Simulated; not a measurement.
A structure of (Sr,Ba)ZrO3 alloy cell Ba3SrZr4O12 (perovskite start) off equilibrium:

```
CELL_PARAMETERS angstrom
      4.23967     4.23937     0.00000
     -4.24003     4.23973    -0.00053
      0.00053    -0.00052     8.47752
ATOMIC_POSITIONS crystal
  Ba 0.00322 0.00541 0.99828
  Ba 0.00313 0.00553 0.49814
  Sr 0.50725 0.51107 0.99793
  Ba 0.50297 0.50555 0.49817
  Zr 0.50236 0.00522 0.24719
  Zr 0.50272 0.00499 0.75011
  Zr 0.00237 0.50482 0.24713
  Zr 0.00270 0.50466 0.75007
  O  0.50537 0.99953 0.99848
  O  0.49776 0.00331 0.49852
  O  0.99192 0.50359 0.99862
  O  0.00443 0.50372 0.49858
  O  0.24804 0.75793 0.24298
  O  0.25786 0.74864 0.75515
  O  0.75636 0.25000 0.24771
  O  0.74755 0.25904 0.75039
  O  0.25958 0.26220 0.24295
  O  0.25194 0.25341 0.75280
  O  0.74503 0.74738 0.24720
  O  0.75515 0.75674 0.74859
```

Calculation: PBE (plane waves to 420 eV, PAW). Scalar-relativistic, without spin–orbit coupling. Its k-point mesh 4×4×3, Fermi–Dirac width 0.01 eV.

### Question
What forces act on the atoms (eV/Å, in the order given), and what is the pressure?

### Answer
| atom | Fx | Fy | Fz |
|---|---|---|---|
| Ba1 | -0.006 | -0.004 | 0.008 |
| Ba2 | -0.010 | -0.030 | 0.013 |
| Sr3 | 0.007 | 0.022 | 0.007 |
| Ba4 | 0.009 | 0.001 | 0.015 |
| Zr5 | 0.009 | 0.020 | -0.095 |
| Zr6 | -0.003 | 0.024 | 0.058 |
| Zr7 | -0.002 | 0.013 | -0.092 |
| Zr8 | 0.002 | 0.017 | 0.067 |
| O9 | 0.019 | 0.025 | 0.011 |
| O10 | -0.013 | -0.018 | -0.014 |
| O11 | -0.012 | 0.004 | -0.019 |
| O12 | 0.015 | 0.019 | -0.006 |
| O13 | -0.044 | 0.015 | 0.049 |
| O14 | -0.006 | -0.001 | -0.028 |
| O15 | 0.048 | -0.031 | 0.053 |
| O16 | 0.024 | -0.004 | -0.036 |
| O17 | 0.023 | -0.023 | -0.001 |
| O18 | -0.027 | -0.074 | 0.006 |
| O19 | -0.015 | 0.001 | 0.032 |
| O20 | -0.017 | 0.026 | -0.027 |

Pressure: -2.67 GPa.
